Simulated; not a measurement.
MoS2 (P-3m1, No. 164, 12 atoms in the cell: a slab of four layers with a wide vacuum gap along c, not the bulk crystal; start mp-1027525; a measured phase of this formula has another space group) was calculated with LDA (PAW).

Run with plane-wave cutoff 520 eV, 12×12×1 k mesh (along the axes of the cell as run), Fermi–Dirac smearing 0.01 eV, no spin polarisation, scalar-relativistic PAW data made under PBE.

Cell (relaxed at this level):

```yaml
crystal:
  lattice:
    - [3.12163, 0.00000, 0.00000]
    - [-1.56082, 2.70341, 0.00000]
    - [0.00000, 0.00000, 32.68053]
  atoms:
    - { symbol: Mo, position: [0.66667, 0.33333, 0.90760] }
    - { symbol: Mo, position: [0.33333, 0.66667, 0.09240] }
    - { symbol: Mo, position: [0.66667, 0.33333, 0.27709] }
    - { symbol: Mo, position: [0.33333, 0.66667, 0.72291] }
    - { symbol: S, position: [0.33333, 0.66667, 0.95516] }
    - { symbol: S, position: [0.66667, 0.33333, 0.04484] }
    - { symbol: S, position: [0.33333, 0.66667, 0.32458] }
    - { symbol: S, position: [0.66667, 0.33333, 0.67542] }
    - { symbol: S, position: [0.66667, 0.33333, 0.77048] }
    - { symbol: S, position: [0.33333, 0.66667, 0.22952] }
    - { symbol: S, position: [0.66667, 0.33333, 0.13996] }
    - { symbol: S, position: [0.33333, 0.66667, 0.86004] }
```

Q: Give the computed band gap, smallest direct gap on the k points sampled and direct gap at Γ.

A: 
- band gap = 0.85 eV
- smallest direct gap on the k points sampled = 1.78 eV
- direct gap at Γ = 2.20 eV

Spin–orbit coupling is not included.

Static lattice: no zero-point or thermal effects.

It cost about 70 core-seconds (a rough figure) of CPU time.

A start named mp-… is a Materials Project structure, which need not be a measured phase.
